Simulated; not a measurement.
The starting structures come from a database of crystals and need not be the phases stable at ambient conditions.

By PBEsol, the system below comes out a metal.

Crystal: FePd (P4/mmm, not sure to be the ambient phase, 2 atoms a cell, 13.7 Å³ an atom, -7 GPa at this level); planes in its conventional cell. The ferromagnetic order is imposed.

All values below come from PBEsol (plane waves, PAW).

Ballistic conductance counts the channels of both spins, as a mean over 0.1 eV about the Fermi level; spin-orbit coupling is left out.

| plane | area (Å²) | G/A (10¹⁵ S/m²) |
|---|---|---|
| (001) | 7.3 | 0.76 |
| (110) | 14.3 | (withheld) |
| (100) | 10.1 | (withheld) |

Problem. Complete the blanks.

Solution. 
- (110), G/A (10¹⁵ S/m²): 0.97
- (100), G/A (10¹⁵ S/m²): 0.92
